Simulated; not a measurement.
Data:

```xyz
2
Lattice="0.0534 2.6836 2.6836 2.6836 0.0534 2.6836 2.6836 2.6836 0.0534" Properties=species:S:1:pos:R:3 pbc="T T T"
Zn     0.0104     0.0104     0.0104
S      1.3448     1.3448     1.3448
```

Level of theory: r2SCAN with spin-orbit coupling, rigid bands (plane waves, PAW). Condition of this run: biaxial stress in (111) of 3 GPa (compression positive) (the target of the relaxation). Geometry: cell and atoms relaxed with PBEsol, then loaded as said.

Predict the conductivity mass of dilute holes at 300 K along the Cartesian x axis (n e² τ/σ_xx).

0.73 mₑ. The same holds along y and z, but the tensor isn't isotropic: under this stress holes are heavier along [111] than in the (111) plane.

What conductivity effective mass do dilute electrons have at 300 K, again from σ_xx?

0.21 mₑ.

And the band gap?

2.80 eV at this level; semilocal functionals usually fall short of the measured gap.

Rigid bands, one relaxation time for all states, no polarons. Geometry: cell and atoms relaxed with PBEsol.
